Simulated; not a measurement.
The reference is TaAs (space group I4_1md, No. 109; a = 3.4419 Å, c = 11.7123 Å).

Structures relaxed with r2SCAN, PAW, 500 eV (scalar-relativistic without spin-orbit coupling).

Base:

Simulated powder pattern, Cu Kα1, λ = 1.54056 Å (kinematic, ideal powder, no thermal factors, no anomalous dispersion; the 10 strongest lines at most, above 2 %, up to 2θ = 90°):

| 2θ (°) | I/Imax (%) | hkl |
|---|---|---|
| 26.98 | 37 | (101) |
| 30.50 | 24 | (004) |
| 34.72 | 53 | (103) |
| 40.09 | 100 | (112) |
| 46.88 | 38 | (105) |
| 53.18 | 28 | (200) |
| 61.58 | 17 | (107) |
| 65.08 | 18 | (213) |
| 73.57 | 20 | (215) |
| 85.68 | 14 | (217) |

Perturbation: N replaces 50.0 % of the As, ordered in a cell of 8 atoms (starting symmetry Pc) and fully relaxed.

Starting cell:

```yaml
crystal:
  lattice:
    - [-3.20923, 3.20923, 0.00000]
    - [-3.20923, -3.20923, 0.00000]
    - [1.60461, -1.60461, 5.46026]
  atoms:
    - { symbol: Ta, position: [0.99928, 0.00000, 0.99855] }
    - { symbol: Ta, position: [0.49928, 0.50000, 0.99855] }
    - { symbol: Ta, position: [0.49928, 0.75000, 0.49855] }
    - { symbol: Ta, position: [0.99928, 0.25000, 0.49855] }
    - { symbol: N, position: [0.41672, 0.00000, 0.83345] }
    - { symbol: As, position: [0.91672, 0.50000, 0.83345] }
    - { symbol: N, position: [0.91672, 0.75000, 0.33345] }
    - { symbol: As, position: [0.41672, 0.25000, 0.33345] }
```

Question: Predict the new powder pattern.

Answer: 
Simulated powder pattern, Cu Kα1, λ = 1.54056 Å (kinematic, ideal powder, no thermal factors, no anomalous dispersion; the 10 strongest lines at most, above 2 %, up to 2θ = 90°):

```json
[
 {"2θ (°)": "28.01", "I/Imax (%)": "100", "hkl": "(1 1 -1)"},
 {"2θ (°)": "32.84", "I/Imax (%)": "49", "hkl": "(002)"},
 {"2θ (°)": "36.52", "I/Imax (%)": "79", "hkl": "(111)"},
 {"2θ (°)": "36.62", "I/Imax (%)": "30", "hkl": "(1 1 -2)"},
 {"2θ (°)": "39.40", "I/Imax (%)": "44", "hkl": "(021)"},
 {"2θ (°)": "42.03", "I/Imax (%)": "40", "hkl": "(120)"},
 {"2θ (°)": "43.93", "I/Imax (%)": "43", "hkl": "(200)"},
 {"2θ (°)": "44.05", "I/Imax (%)": "40", "hkl": "(2 0 -2)"},
 {"2θ (°)": "50.03", "I/Imax (%)": "37", "hkl": "(1 1 -3)"},
 {"2θ (°)": "57.41", "I/Imax (%)": "27", "hkl": "(031)"}
]
```

The indices refer to each structure's own conventional cell; one index is shown for lines that coincide. The space group is now Pc (No. 7).

Each cell is one ordered arrangement of few atoms, which overstates ordering effects compared with a random alloy. No phonon test of stability was made. The final runs are not spin-polarised.
